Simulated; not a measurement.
Take HgS (space group P3_221, No. 154; a = 4.465 Å, c = 9.758 Å; made of chains) as the base. Axes: x lies along a and z along c of the hexagonal cell.

All numbers come from DFT with PBE, PAW potentials and a 420 eV plane-wave cutoff, no spin-orbit coupling.

Strains are applied to the cell and any free atomic positions relax.

One change was made to it. Results:

| quantity | base | after |
|---|---|---|
| largest internal atomic displacement | – | 0.048 Å |
| shortest interatomic distance | 2.373 Å | 2.368 Å |
| energy relative to the base (free energy F) | 0 meV/atom | +0.9 meV/atom |

What was done to the base?
A. strain tensor (xx, yy, zz, yz, xz, xy) = (+0.84, +0.19, +0.05, +1.68, +0.07, +0.83) %
B. isotropic strain +5.73 %
C. isotropic strain +4.80 %
D. isotropic strain +5.11 %

A, strain tensor (xx, yy, zz, yz, xz, xy) = (+0.84, +0.19, +0.05, +1.68, +0.07, +0.83) %. For comparison, the energy relative to the base in the other runs: isotropic strain +5.11 % gives +13 meV/atom; isotropic strain +5.73 % gives +16 meV/atom; isotropic strain +4.80 % gives +11 meV/atom.

Stability against distortions was not tested. No dispersion term is included, though the crystal is made of layers, chains or molecules, so its spacings can come out too wide.
